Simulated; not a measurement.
Consider the energy of one form of BN over another. The value is E(A) − E(B), in meV per atom.

A: BN (rock salt, Fm-3m), 2 atoms in the cell; this is a structure built by hand that this text hasn't matched to a measured one, k-point mesh 18×18×18 on the run's own vectors.
```yaml
crystal:
  lattice:
    - [0.00000, 1.75149, 1.75149]
    - [1.75149, 0.00000, 1.75149]
    - [1.75149, 1.75149, 0.00000]
  atoms:
    - { symbol: B, position: [0.00000, 0.00000, 0.00000] }
    - { symbol: N, position: [0.50000, 0.50000, 0.50000] }
```

B: BN (wurtzite, P6₃mc), 4 atoms in the cell, k-point mesh 18×18×8 on the run's own vectors.
```xyz
4
Lattice="2.5541 0.0000 0.0000 -1.2771 2.2119 0.0000 0.0000 0.0000 4.2241" Properties=species:S:1:pos:R:3 pbc="T T T"
B      1.2771     0.7373     4.2233
B      0.0000     1.4746     2.1113
N      1.2771     0.7373     2.6408
N      0.0000     1.4746     0.5287
```

Plane-wave PAW calculations with the program, its PAW set soft_1, cutoff 420 eV, 500 eV for r2SCAN. The structures are at rest with PBE; other levels are single points on them. HSE06 runs on coarser k-point meshes, mended by the PBE difference between the two meshes. Neutral cells; Fermi-Dirac smearing of at most 0.05 eV in the solids, energies taken to zero width. The lattices are those relaxed with PBE, so at other levels the solids can be strained, which adds to the spread. A dispersion term (D3(BJ), or D4 for r2SCAN) was computed beside these levels and is taken off wherever the name lacks it. No zero-point or thermal terms. No phonons were computed, so the higher form may be unstable once its symmetry is let go.

Q: Estimate the value that r2SCAN returns for this input.

A: 1857 meV/atom for A less B, so BN (wurtzite, P6₃mc) (B) lies lower.

Q: List the value at the remaining levels and say how far they part.

A: 
```
Method  value (meV/atom)  less r2SCAN
------  ----------------  -----------
HSE06               1854           -3
```

The levels span 3 meV/atom, from HSE06 (1854) to r2SCAN (1857).
